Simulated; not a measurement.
Start from Ag in the fcc (Cu type) structure (space group Fm-3m, No. 225; a = 4.148 Å; relaxed with 0.1 eV smearing). Axes: x, y, z lie along the cube axes.

Level of theory: PBE (PAW, spin-orbit coupling left out).

Perturbation: uniaxial strain ε_zz = −1.55 %, all other strain components held at zero, atoms relaxed at fixed cell.

Question: Predict the stress tensor and what it implies for the stiffness.

Answer: Stress of the strained cell less that of the base (GPa, compression positive):
```
    1.3     0.0     0.0
    0.0     1.3     0.0
    0.0     0.0     1.8
```

Then −Δσ_ii/ε with ε = -0.0155 gives secant stiffness values (nonlinear terms included at this strain): C33 ≈ 115 GPa, C13 ≈ 87 GPa and C23 ≈ 87 GPa.

Whether these cells are dynamically stable was not tested.
